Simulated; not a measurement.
Fluorite NiSi2: work function of the (111) face (one termination) by level of theory

No measured value is used here.

```tsv
level (code)	value (eV)
PBE	…
PBEsol	4.59
r²SCAN	4.65
```

Question: What belongs in the gaps?

Answer: 
- PBE, value (eV): 4.56

Computed faces are unreconstructed. Each level is taken at its own relaxed cell. The program's density-functional and Hartree–Fock values are scalar-relativistic unless marked +SOC, with PAW data made under PBE.
